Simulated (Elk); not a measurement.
Several settings converged on Ag (Fm-3m, 1 atom in the cell)

```xyz
1
Lattice="0.0000 2.0552 2.0552 2.0552 0.0000 2.0552 2.0552 2.0552 0.0000" Properties=species:S:1:pos:R:3 pbc="T T T"
Ag     0.0000     0.0000     0.0000
```

Base method: PBE, all-electron FP-LAPW, Elk's shipped species files, APW+lo basis with extra local orbitals run with Elk.

Base settings: xctype = 20; rgkmax = 8; stype = 3; swidth = 0.00367493 Ha; ngridk = 14 14 14; gmaxvr = 14 1/bohr; nxlo = 2; lorbcnd = true; rmtscf = 0.99; lmaxi = 2.

**The width of Gaussian smearing**

In this ladder: stype = 0; ngridk = 23 23 23.

Narrow widths need finer meshes than wide ones, so the last steps can hold mesh noise.

Only quantities that move along the ladder and can be compared are tabulated; pressure and forces are left out, as mesh noise rules them at narrow widths.

```csv
swidth,total energy (no entropy term) less the last step's (meV/atom)
0.0367493 Ha,62.14
0.0183747 Ha,14.75
0.0110248 Ha,5.80
0.00734986 Ha,2.99
0.00367493 Ha,0.78
0.00183747 Ha,0.00
```

Widest swidth that holds the total energy (no entropy term) within 5 meV/atom of the last step, with all finer ones: 0.00734986 Ha; the step before is off by 5.8 meV/atom.

**The SCF threshold**

Moved along: epsengy.

The mesh stays at the base's, so the ladder's end is converged at best in this setting alone.

Only quantities that move along the ladder and can be compared are tabulated.

```tsv
epspot	free energy less the last step's (meV/atom)
3.7e-05 Ha	-1.77
3.7e-06 Ha	-0.06
3.7e-07 Ha	0.02
3.7e-08 Ha	0.00
3.7e-09 Ha	0.00
```

Coarsest epspot that holds the free energy within 1 meV/atom of the last step, with all finer ones: 3.7e-06 Ha; the step before is off by 1.8 meV/atom.

On the base run: the starting cell has typed, rounded lattice constants, without a prior relaxation at this level. Its lattice was rescaled by up to half a per cent. Values depend on the basis (sphere radii, cutoffs, local orbitals), which need not be converged.

Left out of this page: 2 runs of the series outside the window shown, repeating another row's setting, or not comparable; 5 runs of the series failed or unconverged.
